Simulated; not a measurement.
Base system: ZnS in the zinc blende structure (space group F-43m, No. 216; a = 5.443 Å). Axes: x, y, z lie along the cube axes.

Structures relaxed with PBE/PAW, no SOC, earlier PAW set.

Base:

Simulated powder pattern, Cu Kα1, λ = 1.54056 Å (kinematic, ideal powder, no thermal factors, no anomalous dispersion; the 10 strongest lines at most, above 2 %, up to 2θ = 90°):

| 2θ (°) | I/Imax (%) | hkl |
|---|---|---|
| 28.37 | 100 | (111) |
| 32.88 | 12 | (200) |
| 47.19 | 61 | (220) |
| 55.98 | 41 | (311) |
| 58.71 | 3.1 | (222) |
| 68.95 | 9.2 | (400) |
| 76.17 | 16 | (331) |
| 78.52 | 3.5 | (420) |
| 87.77 | 19 | (422) |

After one change:

Simulated powder pattern, Cu Kα1, λ = 1.54056 Å (kinematic, ideal powder, no thermal factors, no anomalous dispersion; the 10 strongest lines at most, above 2 %, up to 2θ = 90°):

```csv
2θ (°),I/Imax (%)
28.95,100
32.88,8.3
47.19,21
48.67,39
56.31,28
58.92,12
68.95,6.4
76.45,5.4
78.70,10.0
88.87,13
```

Q: Which change produced these results?
A) uniaxial strain ε_xx = −5.50 %
B) tensor shear ε_xy = +1.80 %
C) isotropic strain +2.41 %
D) uniaxial strain ε_xx = −0.35 %

A: A, uniaxial strain ε_xx = −5.50 %. Its volume per atom is 19.05 Å³ against 20.16 Å³, and its space group is I-4m2 (No. 119).

Whether these cells are dynamically stable was not tested.
